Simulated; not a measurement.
The parent structure is TaC in the rock salt structure (space group Fm-3m, No. 225; a = 4.440 Å; relaxed with 0.1 eV smearing). Axes: x, y, z lie along the cube axes.

It is then changed as follows: biaxial strain +4.94 %, plane normal [111], relaxed out of plane (Cartesian); in-plane vectors clamped, the third vector and the atoms free.

Levels (PAW): PBEsol (420 eV, spin-orbit coupling left out); r2SCAN (500 eV, no SOC).

The geometry is relaxed with PBEsol.

| Property | Result |
|---|---|
| PBEsol pressure | -18.1 GPa |

Task: Predict the pressure from r2SCAN.

Result: The pressure goes up by 4.3 GPa (-18.1 GPa → -13.8 GPa).

Single points use the geometry relaxed with PBEsol. Their cutoffs differ, which shifts pressures a little. Stability against distortions was not tested. The final runs are not spin-polarised. An odd electron count without spin: TaC.
